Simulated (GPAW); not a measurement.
# A self-consistent single point of GaAs (F-43m, 2 atoms in the cell) with GPAW

Method of the run: PBEsol, GPAW PAW datasets PBEsol (made by gpaw-setup) (plane waves; GPAW).

This input was run:

```python
from ase import Atoms
from ase.units import GPa
from gpaw import GPAW

atoms = Atoms(['Ga', 'As'],
              cell=[[0.000000, 2.839125, 2.839125],
                    [2.839125, 0.000000, 2.839125],
                    [2.839125, 2.839125, 0.000000]],
              positions=[[0.000000, 0.000000, 0.000000],
                         [1.419563, 1.419563, 1.419563]],
              pbc=True)

calc = GPAW(mode={'name': 'pw', 'ecut': 600},
            xc='PBEsol',
            kpts={'size': (8, 8, 8), 'gamma': True},
            occupations={'name': 'fermi-dirac', 'width': 0.02},
            nbands=-6,
            convergence={'bands': -4},
            symmetry={'symmorphic': False, 'tolerance': 0.0005},
            maxiter=100,
            txt='-')

atoms.calc = calc

energy = atoms.get_potential_energy()
print('Energy (eV):', round(energy, 6))
forces = atoms.get_forces()
print('Forces (eV/Ang):')
print(forces.round(5))
stress = atoms.get_stress()
print('Stress (GPa, Voigt):', (stress / GPa).round(4))
```

Output, abridged:

```
Input parameters:
  convergence: {bands: -4}
  kpts: {gamma: True,
         size: (8, 8, 8)}
  maxiter: 100
  mode: {ecut: 600,
         name: pw}
  nbands: -6
  occupations: {name: fermi-dirac,
                width: 0.02}
  symmetry: {symmorphic: False,
             tolerance: 0.0005}
  xc: PBEsol

species:
  Ga:
    name: Gallium
    Z: 31.0
    valence: 3
    core: 28
    charge: 0.0
    file: Ga.PBEsol.gz

    # Using partial waves for Ga as LCAO basis

  As:
    name: Arsenic
    Z: 33.0
    valence: 5
    core: 28
    charge: 0.0
    file: As.PBEsol.gz

    # Using partial waves for As as LCAO basis

Reference energy: -114303.878473  # eV

Spin-paired calculation

Convergence criteria:
 Maximum [total energy] change in last 3 cyles: 0.0005 eV / valence electron
 Maximum integral of absolute [dens]ity change: 0.0001 electrons / valence electron
 Maximum integral of absolute [eigenst]ate change: 4e-08 eV^2 / valence electron
 Maximum number of scf [iter]ations: 100

Symmetries present (total): 24
Symmetries with fractional translations: 0
512 k-points: 8 x 8 x 8 Monkhorst-Pack grid + [1/16,1/16,1/16]
29 k-points in the irreducible part of the Brillouin zone
       k-points in crystal coordinates                weights
   0:     0.00000000    0.00000000    0.00000000          1/512
   1:     0.12500000    0.12500000    0.00000000          6/512
   2:     0.12500000    0.12500000    0.12500000          8/512
   [... 7 lines left out ...]
          ...
  28:     0.50000000    0.50000000    0.50000000          4/512

Wave functions: Plane wave expansion
  Cutoff energy: 600.000 eV
  Number of coefficients (min, max): 1471, 1542
  Pulay-stress correction: 0.000000 eV/Ang^3 (de/decut=0.000000)

Occupation numbers: Fermi-Dirac:
  width: 0.0200  # eV

Eigensolver

Densities:
  Coarse grid: 24*24*24 grid
  Fine grid: 48*48*48 grid
  Total Charge: 0.000000

Density mixing:
  Method: separate
  Backend: pulay
  Linear mixing parameter: 0.05
  old densities: 5
  Damping of long wavelength oscillations: 50

Hamiltonian:
  XC and Coulomb potentials evaluated on a 48*48*48 grid
  External potential:
    NoExternalPotential

XC parameters: PBEsol with 2 nearest neighbor stencil

Number of atoms: 2
Number of atomic orbitals: 8
Number of bands in calculation: 10
Number of valence electrons: 8
Bands to converge: 6

Density initialized from atomic densities
  8 bands from LCAO basis set
  2 bands from random numbers

Atomic positions and initial magnetic moments

Positions:
   0 Ga     0.000000    0.000000    0.000000    ( 0.0000,  0.0000,  0.0000)
   1 As     1.419563    1.419563    1.419563    ( 0.0000,  0.0000,  0.0000)

Unit cell:
           periodic     x           y           z      points  spacing
  1. axis:    yes    0.000000    2.839125    2.839125    24     0.1366
  2. axis:    yes    2.839125    0.000000    2.839125    24     0.1366
  3. axis:    yes    2.839125    2.839125    0.000000    24     0.1366

  Lengths:   4.015129   4.015129   4.015129
  Angles:   60.000000  60.000000  60.000000

Effective grid spacing dv^(1/3) = 0.1490

     iter     time        total  log10-change:
                         energy   eigst   dens
iter:   1 --:--:--    -9.155855   +0.21
iter:   2 --:--:--    -9.138881   -1.72  -0.87
iter:   3 --:--:--    -9.077266   -1.78  -0.90
iter:   4 --:--:--    -9.069038   -3.67  -1.39
iter:   5 --:--:--    -9.057217   -2.41  -1.41
iter:   6 --:--:--    -9.054793   -3.85  -1.74
iter:   7 --:--:--    -9.054780c  -5.28  -2.32
iter:   8 --:--:--    -9.054525c  -4.36  -2.23
iter:   9 --:--:--    -9.054517c  -6.20  -3.08
iter:  10 --:--:--    -9.054518c  -7.11  -3.42
iter:  11 --:--:--    -9.054517c  -7.03  -3.38
iter:  12 --:--:--    -9.054517c  -7.18  -3.78
iter:  13 --:--:--    -9.054517c  -8.90c -4.50c

Converged after 13 iterations.

Dipole moment: (-3.427440, -3.427440, -3.427440) |e|*Ang

Energy contributions relative to reference atoms: (reference = -114303.878473)

Kinetic:        +23.790933
Potential:      -21.242328
External:        +0.000000
XC:             -11.614212
Entropy (-ST):   -0.000000
Local:           +0.011091
SIC:             +0.000000
--------------------------
Free energy:     -9.054517
Extrapolated:    -9.054517

Showing only first 2 kpts
 Kpt  Band  Eigenvalues  Occupancy
  0     2      4.65603    1.99997
  0     3      4.65603    1.99997
  0     4      5.07241    0.00010
  0     5      8.38689    0.00000

  1     2      4.00583    2.00000
  1     3      4.00583    2.00000
  1     4      6.95668    0.00000
  1     5      7.71397    0.00000

Fermi level: 4.87520

Gap: 0.416 eV
Transition (v -> c):
  (s=0, k=0, n=3, [0.00, 0.00, 0.00]) -> (s=0, k=0, n=4, [0.00, 0.00, 0.00])
No difference between direct/indirect transitions
Energy (eV): -9.054517

Forces in eV/Ang:
  0 Ga   -0.00000    0.00000    0.00000
  1 As   -0.00000   -0.00000    0.00000

Stress tensor:
    -0.001997     0.000000    -0.000000
     0.000000    -0.001997    -0.000000
    -0.000000    -0.000000    -0.001997
Stress (GPa, Voigt): [-0.32 -0.32 -0.32 -0.   -0.    0.  ]
```

The run converged in 13 iterations. GPAW prints stress with tension positive.

The starting cell has typed, rounded lattice constants, without a prior relaxation at this level. Its lattice was rescaled by up to half a per cent.
